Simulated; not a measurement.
Antifluorite K₂Se: band gap by level of theory

No measured value is used here.

Q: Put these levels in order of the band gap that they give for antifluorite K₂Se, smallest first: B3LYP (VWN-RPA form), G0W0@PBEsol, PBEsol+SOC.

A: PBEsol+SOC (1.96 eV), B3LYP (VWN-RPA form) (3.37 eV), G0W0@PBEsol (3.70 eV)

Computed values are for a static lattice. Levels without +SOC have no spin–orbit coupling; where heavier elements are present it shifts gaps, mostly down, and can invert bands.  A ± on a computed value is a rough bar: the spread of its extrapolation, a floor set from checks against published values, or a statistical error. Values are at the measured cell. Cutoffs and k meshes differ between the levels. The program's density-functional and Hartree–Fock values are scalar-relativistic unless marked +SOC, with PAW data made under PBE.
